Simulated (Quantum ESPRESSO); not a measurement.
A self-consistent single point of ZrO2 (Pbca, 24 atoms in the cell) with Quantum ESPRESSO.

Method: LDA (PZ), PseudoDojo fully relativistic norm-conserving (PBE) pseudopotentials (plane waves; Quantum ESPRESSO).

```yaml
crystal:
  lattice:
    - [5.09813, 0.00000, 0.00000]
    - [0.00000, 10.09309, 0.00000]
    - [0.00000, 0.00000, 5.27144]
  atoms:
    - { symbol: Zr, position: [0.75305, 0.38445, 0.96590] }
    - { symbol: Zr, position: [0.24695, 0.61555, 0.03410] }
    - { symbol: Zr, position: [0.74695, 0.61555, 0.46590] }
    - { symbol: Zr, position: [0.25305, 0.38445, 0.53410] }
    - { symbol: Zr, position: [0.25305, 0.11555, 0.03410] }
    - { symbol: Zr, position: [0.74695, 0.88445, 0.96590] }
    - { symbol: Zr, position: [0.24695, 0.88445, 0.53410] }
    - { symbol: Zr, position: [0.75305, 0.11555, 0.46590] }
    - { symbol: O, position: [0.62781, 0.28992, 0.62529] }
    - { symbol: O, position: [0.37219, 0.71008, 0.37471] }
    - { symbol: O, position: [0.87219, 0.71008, 0.12529] }
    - { symbol: O, position: [0.12781, 0.28992, 0.87471] }
    - { symbol: O, position: [0.12781, 0.21008, 0.37471] }
    - { symbol: O, position: [0.87219, 0.78992, 0.62529] }
    - { symbol: O, position: [0.37219, 0.78992, 0.87471] }
    - { symbol: O, position: [0.62781, 0.21008, 0.12529] }
    - { symbol: O, position: [0.99746, 0.47759, 0.26123] }
    - { symbol: O, position: [0.00254, 0.52241, 0.73877] }
    - { symbol: O, position: [0.50254, 0.52241, 0.76123] }
    - { symbol: O, position: [0.49746, 0.47759, 0.23877] }
    - { symbol: O, position: [0.49746, 0.02241, 0.73877] }
    - { symbol: O, position: [0.50254, 0.97759, 0.26123] }
    - { symbol: O, position: [0.00254, 0.97759, 0.23877] }
    - { symbol: O, position: [0.99746, 0.02241, 0.76123] }
```

Reference input (self-consistent single point, DFT, LDA (PZ), plane waves, GBRV 1.5 ultrasoft (LDA) pseudopotentials): ecutwfc = 40 Ry; ecutrho = 320 Ry; occupations = smearing; smearing = gaussian; degauss = 0.0036749 Ry; potentials = {Zr: zr_lda_v1.uspp.F.UPF, O: o_lda_v1.2.uspp.F.UPF}; K_POINTS = automatic 3 2 3 0 0 0; conv_thr = 1e-10 Ry. This run's input differs from it in these lines:

```diff
@@ -12,4 +12,3 @@
    ntyp = 2
-   ecutwfc = 40
-   ecutrho = 320
+   ecutwfc = 85
    occupations = 'smearing'
@@ -17,2 +16,3 @@
    degauss = 0.0036749
+   input_dft = 'pz'
 /
@@ -22,4 +22,4 @@
 ATOMIC_SPECIES
-Zr    91.2240  zr_lda_v1.uspp.F.UPF
-O     15.9990  o_lda_v1.2.uspp.F.UPF
+Zr    91.2240  Zr.upf
+O     15.9990  O.upf
 ATOMIC_POSITIONS {crystal}
```

Output (repeated stretches shortened):

```
     Self-consistent Calculation

     iteration #  1     ecut=    85.00 Ry     beta= 0.70

     total energy              =   -1335.26843899 Ry
     estimated scf accuracy    <       7.14737334 Ry

     iteration #  2     ecut=    85.00 Ry     beta= 0.70

     total energy              =   -1335.60566314 Ry
     estimated scf accuracy    <      15.61109023 Ry

     iteration #  3     ecut=    85.00 Ry     beta= 0.70

     total energy              =   -1338.76417190 Ry
     estimated scf accuracy    <       0.09501498 Ry

   [... 10 blocks of this kind left out ...]

     iteration # 14     ecut=    85.00 Ry     beta= 0.70

     total energy              =   -1338.85503453 Ry
     estimated scf accuracy    <          7.9E-09 Ry

     iteration # 15     ecut=    85.00 Ry     beta= 0.70
     End of self-consistent calculation

     the Fermi energy is    12.7462 ev

!    total energy              =   -1338.85503453 Ry
     estimated scf accuracy    <          1.7E-11 Ry
     smearing contrib. (-TS)   =      -0.00000000 Ry
     internal energy E=F+TS    =   -1338.85503453 Ry

     convergence has been achieved in  15 iterations

     Forces acting on atoms (cartesian axes, Ry/au):

     atom    1 type  1   force =    -0.00099140    0.00202352   -0.00285381
     atom    2 type  1   force =     0.00099140   -0.00202352    0.00285381
     atom    3 type  1   force =     0.00099140   -0.00202352   -0.00285381
     atom    4 type  1   force =    -0.00099140    0.00202352    0.00285381
     atom    5 type  1   force =    -0.00099140   -0.00202352    0.00285381
   [... lines left out ...]

     Total force =     0.014546     Total SCF correction =     0.000013

          total   stress  (Ry/bohr**3)                   (kbar)     P=      -72.29
  -0.00048576   0.00000000   0.00000000          -71.46        0.00        0.00
   0.00000000  -0.00049025   0.00000000            0.00      -72.12        0.00
   0.00000000   0.00000000  -0.00049829            0.00        0.00      -73.30

   JOB DONE.
```

The run converged in 15 iterations. Spin-orbit coupling is off, although the potentials are fully relativistic. They were also made for PBE, while `input_dft` enforces LDA, so core and valence are treated inconsistently and the shifts below are not those of a consistent LDA calculation. Against the reference run the pressure goes from -8.51 to -7.23 GPa, the largest force goes from 0.101 to 0.093 eV/Å and the gap on the mesh goes from 3.698 to 3.669 eV.

The starting cell comes from a database of computed structures (which also holds hypothetical and non-ambient phases and stackings), without a prior relaxation at this level. With a pressure of about -7 GPa the cell is away from its equilibrium volume at this level.

Cost on one core of a shared machine: roughly 20 min.
